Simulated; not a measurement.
## Ti, alloy series

Take Ti in the hcp (Mg type) structure (space group P6_3/mmc, No. 194; a = 2.9389 Å, c = 4.6500 Å) as the base.

The other end (x = 1) is Hf in the hcp (Mg type) structure (space group P6_3/mmc, No. 194): 22.53 Å³/atom, gap zero.

Hf replaces a fraction x of Ti; each row is one arrangement (x, atoms in the cell, starting space group or random), fully relaxed.

Computed with PBE/PAW, no spin-orbit coupling, earlier PAW set.

| Hf fraction x | volume per atom (Å³/atom) |
|---|---|
| 0 | 17.390 |
| 0.167 (P-62m, 6 atoms) | ? |
| 0.25 (Pmm2, 8 atoms) | 18.746 |
| 0.5 (P2_1/m, 8 atoms) | 19.992 |
| 1 | 22.534 |

Q: Fit V(x) = (1 − x) V(0) + x V(1) − b x(1 − x) with the ends held (b = 0 is Vegard's rule) to the rows shown and predict the withheld row.

A: Least squares on the printed values gives b = -0.21 Å³/atom, against 18.249 Å³/atom from the straight line alone (largest residual 0.030 Å³/atom); this predicts 18.278 Å³/atom, and the run gives 18.274 Å³/atom, 0.004 lower.

These are small ordered cells, not random alloys; other orderings at the same x differ. With Hf present, leaving out spin-orbit coupling can change the band edges. Stability against distortions was not tested. All final runs are without spin polarisation.
